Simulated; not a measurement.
The reference is LiCl in the rock salt structure (space group Fm-3m, No. 225).

```yaml
crystal:
  lattice:
    - [0.00000, 2.57519, 2.57519]
    - [2.57519, 0.00000, 2.57519]
    - [2.57519, 2.57519, 0.00000]
  atoms:
    - { symbol: Li, position: [0.00000, 0.00000, 0.00000] }
    - { symbol: Cl, position: [0.50000, 0.50000, 0.50000] }
```

Cartesian axes are those of the cell as printed.

The values are results of PBE (PAW; 420 eV plane waves; spin-orbit coupling left out), not measurements.

Modification: uniaxial strain ε_zz = +1.00 %, all other strain components held at zero; the atoms relax in the strained cell.

**Question.** What happens to the hole mass?

**Answer.** The hole mass comes out as 0.67 mₑ along z, 1.9 mₑ across (at Γ).

**Question.** Predict the new stress.

**Answer.** The stress (xx, yy, zz, yz, xz, xy; compression positive) amounts to (-0.21, -0.21, -0.48, 0.00, 0.00, 0.00) GPa.

The levels and masses belong to the bands next to the band gap. Effective masses come from finite differences of ±0.01 Å⁻¹. No phonon test of stability was made.
